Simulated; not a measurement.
The parent structure is CsSnI₃ in the cubic perovskite structure (space group Pm-3m, No. 221; a = 6.1305 Å). Axes: x, y, z lie along the cube axes.

All numbers come from PBEsol (plane waves to 420 eV, PAW, scalar-relativistic without spin-orbit coupling).

One thing is altered: an isotropic linear strain of +3.00 %; the atoms relax in the strained cell.

**Question.** Predict the stress tensor and what it implies for the stiffness.

**Answer.** Stress of the strained cell less that of the base (GPa, compression positive):
```
  -1.31    0.00    0.00
   0.00   -1.31    0.00
   0.00    0.00   -1.31
```

Then B = −ΔP/(ΔV/V₀) with ΔV/V₀ = 0.0927 gives secant stiffness values (nonlinear terms included at this strain): B ≈ 14 GPa.

As a check, the harmonic strain energy −½ V₀ Δσ:ε is 17 meV/atom; the computed energy rise is 19 meV/atom.

No phonon test of stability was made. Many cubic perovskites are stable only at high temperature; tilts and polar distortions were not tested.

The program is a quantum-chemistry and plane-wave code.
